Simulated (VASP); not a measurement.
# TaC: transverse stress against strain

TaC (rock salt, Fm-3m, 11.229 Å³/atom and stress up to 0.03 GPa in the relaxed cell, cube axes along x, y and z) under a strain ε along a cube axis (axis z), the other axes held. PBE in VASP (plane waves, PAW), 600 eV, 18×18×18 Γ-centred mesh, Methfessel-Paxton smearing 0.10 eV; ions are relaxed, or left where forces stay under 0.02 eV/Å, within the symmetry of each cell. Stress is positive for a compressed cell.

Here s stands for strain and y for stress xx.

| strain (%) | stress xx (GPa) |
|---|---|
| -3.00 | ? |
| -1.50 | 2.38 |
| -1.00 | 1.57 |
| -0.50 | 0.76 |
| 0.00 | -0.03 |
| 0.50 | -0.78 |
| 1.00 | -1.47 |
| 1.50 | -2.11 |

Taking a straight line for y over the 7 complete rows: Means: s 0, y 0.046. About the means, the sum of products is -10.545 and the sum of squares of s is 7.0000; the slope is their ratio. Least squares gives y = 0.046 - 1.5064·s. Residuals (row less fit): 0.074, 0.018, -0.039, -0.076, -0.073, -0.010, 0.104; standard error 0.077 (degrees of freedom: 5). The slope gives the elastic constant C12 = about 150 GPa.

Problem. What does the fit predict for y at s = -3.00, and how far is the calculated value from it?

Solution. y = 0.046 - 1.5064 × (-3.0) = 4.565 GPa. The calculation gives 4.51 GPa, 0.055 GPa below the prediction (0.8 % of the range of y in the table). The row lies outside the fitted rows, so this is an extrapolation. From the scatter of the fitted rows alone, a prediction at this place has a standard error of 0.119 GPa, so the miss is 0.5 times that.

A polynomial of degree 2 through the 12 other runs of the series gives 4.87 there. In a metal these values are sensitive to mesh and smearing; energies are taken to zero smearing, stresses follow the free energy. For TaC: the electron count is odd and the run is not spin-polarised, which forces a metal. Rows are the converged runs of the series near zero and its far end, less any whose ions stayed unrelaxed beside relaxed ones; series whose fitted rows scatter by over a few per cent of the range, as at a crossing or softening among them, aren't shown in this form. Most that stay on the fit to the last digits aren't either.
